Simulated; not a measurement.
A 2x2 cell of the 1x1 (001) surface of NbP (cut with top plane P), relaxed from a rattled start

Method: PBE (plane waves to 420 eV, PAW).

Model: 28-atom slab, 8.5 Å thick at the start (thin: gaps and levels are the slab's own), 4x4x1 mesh, Fermi-Dirac 0.1 eV, dipole correction, 12 atoms held, the rest relaxed; no spin, no spin-orbit, no U.

```yaml
work_function_of_the_top_face: 5.27 eV
energy_released_by_relaxation: 0.43 eV  # from undoing the random rattle (atoms move by up to 0.10 Å), not the relaxation energy of a freshly cut surface
energy_gained_against_the_symmetric_clean_supercell: 0.000 eV
cost: around 9 core-minutes (rough)
```
